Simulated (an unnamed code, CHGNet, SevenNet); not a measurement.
**Lattice parameter a of WO3 (Pm-3m, No. 221, 4 atoms in the cell; start mp-19390; a measured phase of this formula has another space group) at several levels of theory**

No measured value is used here.

```json
[
 {"level (code)": "CHGNet 0.3.0", "value (Å)": "3.865"},
 {"level (code)": "SevenNet-0", "value (Å)": "3.861"},
 {"level (code)": "SevenNet-l3i5", "value (Å)": "3.862"},
 {"level (code)": "LDA (unnamed code)", "value (Å)": "?"},
 {"level (code)": "PBEsol (unnamed code)", "value (Å)": "3.799"}
]
```

### Question
Some entries are withheld; supply them.

### Answer

- LDA (unnamed code), value (Å): 3.776

Density-functional levels without +SOC have no spin–orbit coupling. At every level here, LDA and PBEsol included, the cell is the cubic Pm-3m one, where symmetry alone makes the forces vanish, so it can be a saddle point above a distorted one. The unnamed code's density-functional and Hartree–Fock values are scalar-relativistic unless marked +SOC, with PAW data made under PBE.

Machine-learned potentials (CHGNet 0.3.0, SevenNet-0, SevenNet-l3i5) are trained on DFT data: a solid inside that data is no test of them.

A start named mp-… is a Materials Project structure, which need not be a measured phase.
